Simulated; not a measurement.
Take ZnTe in the zinc blende structure (space group F-43m, No. 216; a = 6.179 Å) as the base.

Levels (PAW): PBE (420 eV, scalar-relativistic without spin-orbit coupling); r2SCAN (500 eV, no spin-orbit coupling); HSE06 (420 eV, scalar-relativistic without spin-orbit coupling); PBE+SOC (420 eV, noncollinear with spin-orbit coupling).

One geometry, relaxed with PBE, under each level:

Notes on the quantities. hole mass: degenerate bands, along [100].

The valence-band top lists the three highest levels at Γ (Kramers pairs under SOC), from the VBM.

```tsv
level	band gap	lowest conduction level above the VBM at special points	valence-band top at Γ	electron mass	hole mass	pressure
PBE	1.08 eV	Γ 1.08 eV; L 1.74 eV; X 2.30 eV; K 2.71 eV	0.00, 0.00, 0.00 eV	0.077 mₑ (at Γ)	0.078, 0.48, 0.48 mₑ (at Γ)	0.00 GPa
r2SCAN	1.63 eV	Γ 1.63 eV; L 2.16 eV; X 2.62 eV; K 3.04 eV	–	0.10 mₑ (at Γ)	0.11, 0.48, 0.48 mₑ (at Γ)	-1.48 GPa
HSE06	2.07 eV	Γ 2.07 eV; L 2.63 eV; X 3.10 eV	–	–	–	–
PBE+SOC	0.80 eV	Γ 0.80 eV; L 1.46 eV; X 2.02 eV; K 2.41 eV	0.00, 0.00, -0.88 eV	0.069 mₑ (at Γ)	0.079, 0.44 mₑ (at Γ)	0.07 GPa
```

Single points use the geometry relaxed with PBE. Their cutoffs differ, which shifts pressures a little. The spin-orbit shifts are approximate. With Te present, leaving out spin-orbit coupling can change the band edges. Masses are band curvatures over ±0.01 Å⁻¹ around the edge. Stability against distortions was not tested.
